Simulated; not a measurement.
# OH on the 1x1 (101) surface of tetragonal ZrO2 (a metastable polymorph) (cut with top plane O), one in a 2x1 cell, started at the site 'over O at depth 1.5 Å'

Host crystal: tetragonal ZrO2, with a band gap (PBE, scalar-relativistic without spin-orbit coupling).

The numbers are results of PBE (plane waves to 420 eV, PAW), not measurements.

Slab: 38 atoms, 7.6 Å thick at the start under the adsorbate (thin: gaps and levels are the slab's own); k 3x3x1, smearing 0.01 eV, dipole-corrected; 16 atoms held, the rest relaxed; no symmetry held; spin-polarised, ending with about 1.0 μB a cell; orders that need a larger cell were not tried, no spin-orbit, no U, no dispersion correction. At the end it is bonded to Zr. In PBE it is, or lies within 0.03 eV of, the lowest of the starts that converged.

| Item | Result |
|---|---|
| adsorption energy against H2O(g) − ½ H2(g) | 1.42 eV |
| change of the step from the bottom to the top vacuum level, against the clean slab | -0.12 eV |
| energy released by relaxation | 1.63 eV |
| height of the binding atom over the mean of the host atoms within 0.3 Å of the top one | 106.4 pm |
| magnetic moment of the cell | 1.00 μB |
| nearest host atoms of the binding atom | Zr at 2.08 Å, O at 2.31 Å, O at 2.94 Å |
| largest move of a host atom | 0.55 Å |
| note | in the relaxation the adsorbate left its starting site by 1.6 Å |
| cost | roughly 27 core-minutes |

A negative adsorption energy means that the adsorbate is more stable on the surface than in its reference.
